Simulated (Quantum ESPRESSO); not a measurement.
Output of a Quantum ESPRESSO run (abridged):

```
     file Fe.pbe-n-rrkjus_psl.1.0.0.UPF: wavefunction(s)  3D renormalized
     Message from routine setup:
     using ibrav=0 with symmetry is DISCOURAGED, use correct ibrav instead
     G-vector sticks info
     --------------------
     sticks:   dense  smooth     PW     G-vecs:    dense   smooth      PW
     Sum        2267    1511    443                55831    30373    4891

     bravais-lattice index     =            0
     lattice parameter (alat)  =       8.3991  a.u.
     unit-cell volume          =     550.9793 (a.u.)^3
     number of atoms/cell      =            6
     number of atomic types    =            2
     number of electrons       =        40.00
     number of Kohn-Sham states=           24
     kinetic-energy cutoff     =      55.0000  Ry
     charge density cutoff     =     330.0000  Ry
     scf convergence threshold =      1.0E-10
     mixing beta               =       0.2000
     number of iterations used =            8  plain     mixing
     Exchange-correlation= PBE
                           (   1   4   3   4   0   0   0)

     crystal axes: (cart. coord. in units of alat)
               a(1) = (   1.000000   0.000000   0.000000 )
               a(2) = (   0.000000   1.220492   0.000000 )
               a(3) = (   0.000000   0.000000   0.761913 )

     reciprocal axes: (cart. coord. in units 2 pi/alat)
               b(1) = (  1.000000  0.000000  0.000000 )
               b(2) = (  0.000000  0.819342  0.000000 )
               b(3) = (  0.000000  0.000000  1.312485 )

     ./Fe.pbe-n-rrkjus_psl.1.0.0.UPF
     Pseudo is Ultrasoft + core correction, Zval =  8.0
     Using radial grid of 1191 points,  6 beta functions with:
     Q(r) pseudized with 0 coefficients

     ./S.pbe-n-rrkjus_psl.1.0.0.UPF
     Pseudo is Ultrasoft + core correction, Zval =  6.0
     Using radial grid of 1151 points,  6 beta functions with:
     Q(r) pseudized with 0 coefficients

     atomic species   valence    mass     pseudopotential
     Fe                8.00    55.84500     Fe( 1.00)
     S                 6.00    32.06000     S ( 1.00)

     Starting magnetic structure
     atomic species   magnetization
     Fe              0.500
     S               0.000

      8 Sym. Ops., with inversion, found ( 4 have fractional translation)

   Cartesian axes

     site n.     atom                  positions (alat units)
         1        Fe     tau(   1) = (   0.0000000   0.0000000   0.0000000  )
         2        Fe     tau(   2) = (   0.5000000   0.6102461   0.3809567  )
         3        S      tau(   3) = (   0.2004000   0.4622004   0.0000000  )
         4        S      tau(   4) = (   0.7996000   0.7582919   0.0000000  )
         5        S      tau(   5) = (   0.7004000   0.1480457   0.3809567  )
         6        S      tau(   6) = (   0.2996000   1.0724466   0.3809567  )

     number of k points=    36  Gaussian smearing, width (Ry)=  0.0073
                       cart. coord. in units 2pi/alat
        k(    1) = (   0.0000000   0.0000000   0.0000000), wk =   0.0083333
        k(    2) = (   0.0000000   0.0000000   0.2187475), wk =   0.0166667
        k(    3) = (   0.0000000   0.0000000   0.4374951), wk =   0.0166667
   [... 33 lines left out ...]

     Dense  grid:    55831 G-vectors     FFT dimensions: (  50,  60,  40)

     Smooth grid:    30373 G-vectors     FFT dimensions: (  40,  50,  32)

     Initial potential from superposition of free atoms

     starting charge      39.9988, renormalised to      40.0000

     Self-consistent Calculation

     iteration #  1     ecut=    55.00 Ry     beta= 0.20
     Davidson diagonalization with overlap
     ethr =  1.00E-02,  avg # of iterations =  2.0

     Threshold (ethr) on eigenvalues was too large:
     Diagonalizing with lowered threshold

     Davidson diagonalization with overlap
     ethr =  5.41E-04,  avg # of iterations =  3.9

     total energy              =    -206.27784279 Ry
     estimated scf accuracy    <       0.19546735 Ry

     total magnetization       =     3.07 Bohr mag/cell
     absolute magnetization    =     4.22 Bohr mag/cell

     iteration #  2     ecut=    55.00 Ry     beta= 0.20
     Davidson diagonalization with overlap
     ethr =  4.89E-04,  avg # of iterations =  1.0

     total energy              =    -206.32235632 Ry
     estimated scf accuracy    <       0.13235134 Ry

     total magnetization       =     2.77 Bohr mag/cell
     absolute magnetization    =     3.99 Bohr mag/cell

     iteration #  3     ecut=    55.00 Ry     beta= 0.20
     Davidson diagonalization with overlap
     ethr =  3.31E-04,  avg # of iterations =  1.4

     total energy              =    -206.36454394 Ry
     estimated scf accuracy    <       0.08494091 Ry

     total magnetization       =     1.24 Bohr mag/cell
     absolute magnetization    =     2.88 Bohr mag/cell

   [... 18 blocks of this kind left out ...]

     iteration # 22     ecut=    55.00 Ry     beta= 0.20
     Davidson diagonalization with overlap
     ethr =  8.99E-13,  avg # of iterations =  5.3

     total energy              =    -206.44907230 Ry
     estimated scf accuracy    <          7.8E-10 Ry

     total magnetization       =     0.00 Bohr mag/cell
     absolute magnetization    =     0.00 Bohr mag/cell

     iteration # 23     ecut=    55.00 Ry     beta= 0.20
     Davidson diagonalization with overlap
     ethr =  8.99E-13,  avg # of iterations =  4.9

     Magnetic moment per site  (integrated on atomic sphere of radius R)
     atom   1 (R=0.208)  charge=  6.0786  magn=  0.0000
     atom   2 (R=0.208)  charge=  6.0786  magn=  0.0000
     atom   3 (R=0.206)  charge=  3.5650  magn= -0.0000
     atom   4 (R=0.206)  charge=  3.5650  magn= -0.0000
     atom   5 (R=0.206)  charge=  3.5650  magn= -0.0000
     atom   6 (R=0.206)  charge=  3.5650  magn= -0.0000

     End of self-consistent calculation

 ------ SPIN UP ------------

          k = 0.0000 0.0000 0.0000 (  3801 PWs)   bands (ev):

    -5.8124  -3.5631  -1.4672  -0.7710   3.3799   4.9858   5.3062   5.9633
     6.8396   6.9020   7.3655   7.4955   7.6126   9.4223   9.6254   9.9253
    10.0525  10.2817  10.3171  10.5061  12.2631  12.4388  14.0897  14.3626

          k = 0.0000 0.0000 0.2187 (  3793 PWs)   bands (ev):

    -5.5785  -3.5409  -1.3520  -0.7439   3.6460   4.9673   5.3353   5.6376
     6.0638   6.7985   7.2070   7.4955   8.0094   8.0440   9.6135   9.9915
    10.0844  10.1796  10.7459  10.7971  12.5156  12.5792  13.2575  13.7471

   [... 34 blocks of this kind left out ...]

 ------ SPIN DOWN ----------

          k = 0.0000 0.0000 0.0000 (  3801 PWs)   bands (ev):

    -5.8124  -3.5631  -1.4672  -0.7710   3.3799   4.9858   5.3062   5.9633
     6.8396   6.9020   7.3655   7.4955   7.6126   9.4223   9.6254   9.9253
    10.0525  10.2817  10.3171  10.5061  12.2631  12.4389  13.8239  14.0897

          k = 0.0000 0.0000 0.2187 (  3793 PWs)   bands (ev):

    -5.5785  -3.5409  -1.3520  -0.7439   3.6460   4.9673   5.3353   5.6376
     6.0638   6.7985   7.2070   7.4955   8.0094   8.0440   9.6135   9.9915
    10.0844  10.1796  10.7459  10.7971  12.5156  12.5792  13.2575  13.7471

   [... 34 blocks of this kind left out ...]

     the Fermi energy is    11.4647 ev

!    total energy              =    -206.44907230 Ry
     estimated scf accuracy    <          8.9E-11 Ry
     smearing contrib. (-TS)   =      -0.00000000 Ry
     internal energy E=F+TS    =    -206.44907230 Ry

     The total energy is F=E-TS. E is the sum of the following terms:
     one-electron contribution =      11.70120540 Ry
     hartree contribution      =      29.61532287 Ry
     xc contribution           =     -82.35209773 Ry
     ewald contribution        =    -165.41350285 Ry

     total magnetization       =     0.00 Bohr mag/cell
     absolute magnetization    =     0.00 Bohr mag/cell

     convergence has been achieved in  23 iterations

     Forces acting on atoms (cartesian axes, Ry/au):

     atom    1 type  1   force =     0.00000000    0.00000000    0.00000000
     atom    2 type  1   force =     0.00000000    0.00000000    0.00000000
     atom    3 type  2   force =     0.01197253   -0.00856913    0.00000000
     atom    4 type  2   force =    -0.01197253    0.00856913    0.00000000
     atom    5 type  2   force =     0.01197253    0.00856913    0.00000000
     atom    6 type  2   force =    -0.01197253   -0.00856913    0.00000000

     Total force =     0.029446     Total SCF correction =     0.000002

          total   stress  (Ry/bohr**3)                   (kbar)     P=       -3.12
   0.00000596   0.00000000   0.00000000            0.88        0.00        0.00
   0.00000000  -0.00004287   0.00000000            0.00       -6.31        0.00
   0.00000000   0.00000000  -0.00002680            0.00        0.00       -3.94

   JOB DONE.
```

Q: Reconstruct the input of this run.

A: Other spellings and defaults could give the same log, and not every line can be read from it. The input that was run (DFT, PBE, plane waves, PSlibrary ultrasoft (PBE) pseudopotentials):

```fortran
&CONTROL
  calculation = 'scf',
  outdir = './tmp/',
  pseudo_dir = './',
  tprnfor = .true.,
  tstress = .true.,
/
&SYSTEM
  ibrav = 0,
  nat = 6,
  ntyp = 2,
  ecutwfc = 55,
  ecutrho = 330,
  occupations = 'smearing',
  smearing = 'gauss',
  degauss = 0.0073499,
  nspin = 2,
  starting_magnetization(1) = 0.500,
/
&ELECTRONS
  conv_thr = 1.0d-10,
  mixing_beta = 0.2,
/
ATOMIC_SPECIES
Fe    55.8450  Fe.pbe-n-rrkjus_psl.1.0.0.UPF
S     32.0600  S.pbe-n-rrkjus_psl.1.0.0.UPF
CELL_PARAMETERS {angstrom}
   4.4446000000     0.0000000000     0.0000000000
   0.0000000000     5.4246000000     0.0000000000
   0.0000000000     0.0000000000     3.3864000000
ATOMIC_POSITIONS {bohr}
Fe    0.0000000000    0.0000000000    0.0000000000
Fe    4.1995383668    5.1255041678    3.1996842742
S     1.6831749774    3.8820568567    0.0000000000
S     6.7159017561    6.3689514789    0.0000000000
S     5.8827133441    1.2434473111    3.1996842742
S     2.5163633894    9.0075610245    3.1996842742
K_POINTS {automatic}
5 4 6  0 0 0
```

The starting cell comes from a database of published, mostly measured structures (it also holds non-ambient and calculated ones), without a prior relaxation at this level. The starting moments vanished: the run ended non-magnetic, as expected for marcasite FeS₂ with its low-spin iron. The highest empty levels listed at Γ differ between the spins only because the spin-up diagonalization missed the level at 13.8239 eV; this is no spin splitting.
